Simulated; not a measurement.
Cl on the 1x1 (0001) surface of hexagonal WC (cut with top plane W), one in a 2x1 cell, energies for each (14.8 Å²). Energies are against ½ Cl2(g), without zero-point or thermal terms; each row is named by its start.

Host crystal: hexagonal WC, a metal or without a clear band gap (PBE).

These are PBE (plane waves to 420 eV, PAW) values and carry that method's errors.

Slab: 15 atoms, 8.4 Å thick at the start under the adsorbate (thin: gaps and levels are the slab's own); k 6x12x1, smearing 0.1 eV, dipole-corrected; 6 atoms held, the rest relaxed; each run with such symmetry as its start has; no spin, no spin-orbit, no U, no dispersion correction.

A negative adsorption energy means that the adsorbate is more stable on the surface than in its reference. Starts that drift may end in the same place. Heights count from the host atoms within 0.3 Å of the top one.

| starting site | E_ads (eV) | height (Å) | nearest host atom (Å) | bonded to | Δ work function (eV) | lateral drift (Å) |
|---|---|---|---|---|---|---|
| top W | -2.26 | 1.92 | W 2.50 | 3 W | -0.43 | 1.6 |
| over C at depth 1.4 Å | -2.38 | 1.81 | W 2.49 | 3 W | -1.41 | 0.0 |
| hollow W-W-W | -2.26 | 1.92 | W 2.51 | 3 W | -0.43 | 0.1 |
| bridge W-W (span 2.9 Å) | -2.38 | 1.81 | W 2.49 | 3 W | -1.41 | 0.9 |
